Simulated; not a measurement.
# Ir, response to strain

Base system: Ir in the fcc (Cu type) structure (space group Fm-3m, No. 225; relaxed with 0.1 eV smearing).

```
Ir
1.0
    0.00000     1.93563     1.93563
    1.93563     0.00000     1.93563
    1.93563     1.93563     0.00000
Ir
1
Direct
  0.00000   0.00000   0.00000
```

Cartesian axes are those of the cell as printed.

Strains are applied to the cell and any free atomic positions relax; under biaxial strain the out-of-plane vector relaxes too; under stress the whole cell relaxes.

Calculations: PBE, no spin-orbit coupling, earlier PAW set.

Notes on the quantities. energy relative to the base: free energy F; pressure: mean of the normal stresses, compression positive.

```json
[
 {"case": "base", "energy relative to the base": "0 meV/atom", "pressure": "0.0 GPa", "volume per atom": "14.50 Å³", "space group": "Fm-3m (No. 225)"},
 {"case": "biaxial strain +4.79 %, plane normal [001], relaxed out of plane", "energy relative to the base": "+111 meV/atom", "pressure": "-15.5 GPa", "volume per atom": "15.34 Å³", "space group": "I4/mmm (No. 139)"},
 {"case": "biaxial strain +4.86 %, plane normal [001], relaxed out of plane", "energy relative to the base": "+114 meV/atom", "pressure": "-15.7 GPa", "volume per atom": "15.35 Å³", "space group": "I4/mmm (No. 139)"},
 {"case": "biaxial strain +0.65 %, plane normal [111], relaxed out of plane", "energy relative to the base": "+2.9 meV/atom", "pressure": "-3.2 GPa", "volume per atom": "14.65 Å³", "space group": "R-3m (No. 166)"},
 {"case": "isotropic strain −1.30 %", "energy relative to the base": "+25 meV/atom", "pressure": "15.0 GPa", "volume per atom": "13.95 Å³", "space group": "Fm-3m (No. 225)"},
 {"case": "isotropic strain −1.01 %", "energy relative to the base": "+15 meV/atom", "pressure": "11.4 GPa", "volume per atom": "14.07 Å³", "space group": "Fm-3m (No. 225)"},
 {"case": "isotropic strain +3.48 %", "energy relative to the base": "+148 meV/atom", "pressure": "-27.3 GPa", "volume per atom": "16.07 Å³", "space group": "Fm-3m (No. 225)"},
 {"case": "uniaxial strain ε_xx = −1.88 %", "energy relative to the base": "+9.7 meV/atom", "pressure": "7.0 GPa", "volume per atom": "14.23 Å³", "space group": "I4/mmm (No. 139)"},
 {"case": "tensor shear ε_xz = +0.75 %", "energy relative to the base": "+2.6 meV/atom", "pressure": "0.1 GPa", "volume per atom": "14.50 Å³", "space group": "Immm (No. 71)"},
 {"case": "uniaxial stress, 8 GPa tension along x", "energy relative to the base": "+6.6 meV/atom", "pressure": "–", "volume per atom": "14.62 Å³", "space group": "I4/mmm (No. 139)"}
]
```

Stability under load was not tested beyond the relaxation. All final runs are without spin polarisation.
